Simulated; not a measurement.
# By hand: formation energy of the neutral Pb_Si + V_Si in Si (diamond, Fd-3m)

Subject: the formation energy of the neutral Pb_Si + V_Si in Si (diamond, Fd-3m). Reaction: 214 Si (diamond) + Pb (fcc) → cell A.

A: a supercell of 216 sites of Si (diamond, Fd-3m) with one empty Si site amid 3 Si and the Pb, which has moved towards it; Pb on a Si site (3 Si at 2.73–2.74 Å); the closest two of these centres are 1.6 Å apart; spin state with PBE: net moment 2.0 μB a cell.

Method: PAW, neutral cells at 0 K with nuclei at rest, on structures from PBE+D3(BJ). The program runs with its PAW set soft_1. Other levels take these structures. The lattices are those relaxed with PBE+D3(BJ), so at other levels the solids can be strained. Larger cells are relaxed from a start prepared with the learned potential CHGNet till forces fall under 0.03 eV/Å, which some starts already meet. A dispersion term (D3(BJ), or D4 for r2SCAN) was computed beside these levels and is taken off wherever the name lacks it. Space groups of crystals are read within 0.01 Å. Spin-orbit coupling is left out. No search over spin orders was made beyond those shown. Both 216-site cells, with and without the defect, were sampled at a single k-point (1×1×1 mesh), so mesh and cell size may move the formation energy by 0.1 eV or more.

Total energies of the cells in eV, at zero smearing width. They compare only within one column; the weights balance every element.

```
cell                atoms    weight            PBE
------------------  -----  --------  -------------
A: Si:Pb_Si + V_Si    215        +1  -147964.96698
Si (diamond)          216  −107/108  -137331.22084
Pb (fcc)                1        −1   -11908.82242
```

PBE: (-147964.96698) − 107/108 × (-137331.22084) − (-11908.82242) = 3.491 eV.
